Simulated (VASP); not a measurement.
## PbO2: stress against strain

PbO2 (rutile, P4_2/mnm, 14.201 Å³/atom and stress up to 0.13 GPa in the relaxed cell, c along z) under a strain ε along c (axis z), the other axes held. PBEsol in VASP (plane waves, PAW), 600 eV, 10×10×14 Γ-centred mesh, Gaussian smearing 0.05 eV; ions are relaxed, or left where forces stay under 0.02 eV/Å, within the symmetry of each cell. Stress is positive for a compressed cell.

Here s stands for strain and y for stress zz.

| strain (%) | stress zz (GPa) |
|---|---|
| -3.00 | ? |
| -1.50 | 4.24 |
| -1.00 | 2.81 |
| 0.00 | 0.04 |
| 1.50 | -3.67 |

Question: Fit y against s with a straight line, and predict the withheld value at s = -3.00.

Answer: Means: s -0.25000, y 0.855. About the means, the sum of products is -13.820 and the sum of squares of s is 5.2500; the slope is their ratio. Least squares gives y = 0.197 - 2.6324·s. Residuals (row less fit): 0.094, -0.019, -0.157, 0.082; standard error 0.142 (degrees of freedom: 2). The slope gives the elastic constant C33 = about 260 GPa. At the withheld row, y = 0.197 - 2.6324 × (-3.0) = 8.094 GPa. The calculation gives 8.84 GPa, 0.746 GPa above the prediction (6.0 % of the range of y in the table). The row lies outside the fitted rows, so this is an extrapolation. From the scatter of the fitted rows alone, a prediction at this place has a standard error of 0.234 GPa, so the miss is 3.2 times that.

A polynomial of degree 2 through the 9 other runs of the series gives 8.83 there, so most of the miss is curvature that the fit leaves out. In a metal these values are sensitive to mesh and smearing; energies are taken to zero smearing, stresses follow the free energy. Spin-orbit coupling is left out, which can shift these values for the heavy elements here. Rows are the converged runs of the series near zero and its far end, less any whose ions stayed unrelaxed beside relaxed ones; series whose fitted rows scatter by over a few per cent of the range, as at a crossing or softening among them, aren't shown in this form. Most that stay on the fit to the last digits aren't either.
